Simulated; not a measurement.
The parent structure is Al3Pd2 (space group P-3m1, No. 164; a cell from a computed database, its experimental status unchecked).

```yaml
crystal:
  lattice:
    - [4.21007, 0.00000, 0.00000]
    - [-2.10503, 3.64603, 0.00000]
    - [0.00000, 0.00000, 5.13952]
  atoms:
    - { symbol: Al, position: [0.00000, 0.00000, 0.00000] }
    - { symbol: Al, position: [0.33333, 0.66667, 0.64541] }
    - { symbol: Al, position: [0.66667, 0.33333, 0.35459] }
    - { symbol: Pd, position: [0.33333, 0.66667, 0.15562] }
    - { symbol: Pd, position: [0.66667, 0.33333, 0.84438] }
```

Level of theory: Kohn–Sham DFT with the PBEsol functional, run with PAW and 420 eV plane waves, no SOC.

Before the change:

```
Item               Result
---------------  --------
Volume per atom  15.78 Å³
```

The change: full substitution Pd → Pt, then cell and atoms are relaxed.

Tabulated Pauling electronegativity and covalent radius: Pd 2.20, 1.39 Å; Pt 2.28, 1.36 Å.

Q: How does this affect the volume per atom?

A: The volume per atom goes up by 0.09 Å³ (15.78 Å³ → 15.87 Å³).

No phonon test of stability was made. For Al3Pt2 in this form, whether it has been made was not checked. The final runs are not spin-polarised.
